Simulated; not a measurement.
The reference is HfN in the rock salt structure (space group Fm-3m, No. 225; a = 4.548 Å; relaxed with 0.1 eV smearing). Axes: x, y, z lie along the cube axes.

All numbers come from an electronic-structure code, PBE, PAW, cutoff 420 eV, without spin-orbit coupling.

Modification: uniaxial strain ε_zz = −2.50 %, all other strain components held at zero, atoms relaxed at fixed cell.

Q: Predict the stress tensor and what it implies for the stiffness.

A: Stress of the strained cell less that of the base (GPa, compression positive):
```
    2.9     0.0     0.0
    0.0     2.9     0.0
    0.0     0.0    16.6
```

Then −Δσ_ii/ε with ε = -0.0250 gives secant stiffness values (nonlinear terms included at this strain): C33 ≈ 664 GPa, C13 ≈ 115 GPa and C23 ≈ 115 GPa.

As a check, the harmonic strain energy −½ V₀ Δσ:ε is 15 meV/atom; the computed energy rise is 15 meV/atom.

No phonon test of stability was made. The final runs are not spin-polarised.
